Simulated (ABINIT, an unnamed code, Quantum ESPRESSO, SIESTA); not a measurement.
# One structure in several programs: ZrN (Fm-3m, 2 atoms in the cell)

Self-consistent single point.

```xyz
2
Lattice="0.0000 2.2943 2.2943 2.2943 0.0000 2.2943 2.2943 2.2943 0.0000" Properties=species:S:1:pos:R:3 pbc="T T T"
Zr     2.2943     2.2943     2.2943
N      0.0000     0.0000     0.0000
```

Shared settings, as the unnamed code writes them: kpoints.mp_grid.grid = 4 4 4; scf.occupations.method = fermi_dirac; scf.occupations.width = 0.136 eV. Potentials and cutoffs stand in the table.

```tsv
code	model	pressure (GPa)	cutoff
ABINIT	LDA (PW92), PAW (JTH v2.0 LDA PAW)	-10.90	52 Ry
unnamed code	LDA (PW92), PAW files made with PBE	-10.77	default
Quantum ESPRESSO	LDA (PZ), PSlibrary PAW (LDA, semicore) pseudopotentials	-10.10	55 Ry
SIESTA	LDA PW92, numerical atomic orbitals DZP, PseudoDojo LDA standard norm-conserving potentials (rewritten from UPF to PSML)	-6.97	grid 350 Ry
```

The spread over the programs that give each value: pressure within 3.93 GPa.

SIESTA uses small atom-centred bases, whose incompleteness enters pressures, forces and empty levels differently from a plane-wave cutoff. The unnamed code's pressure is given at a fixed set of plane waves, as the other plane-wave codes print theirs; with its correction for the finite basis it is -10.47 GPa (the shift of 0.30 GPa shows how far the cutoff is from converged). The same LDA comes in different parametrisations, which differ slightly. In the pressure, SIESTA (by 3.80) lies more than 1 GPa from the median of the plane-wave programs.

On the base mesh (10 10 10) the same programs gave: the unnamed code pressure -10.93 GPa; Quantum ESPRESSO pressure -10.25 GPa; ABINIT pressure -11.04 GPa; SIESTA pressure -7.10 GPa.

The starting cell comes from a database of computed structures (which also holds hypothetical and non-ambient phases and stackings), without a prior relaxation at this level.

Left out of this page: GPAW, Elk and FLEUR (not drawn, or without a comparable value).

Keys are those of the unnamed code.
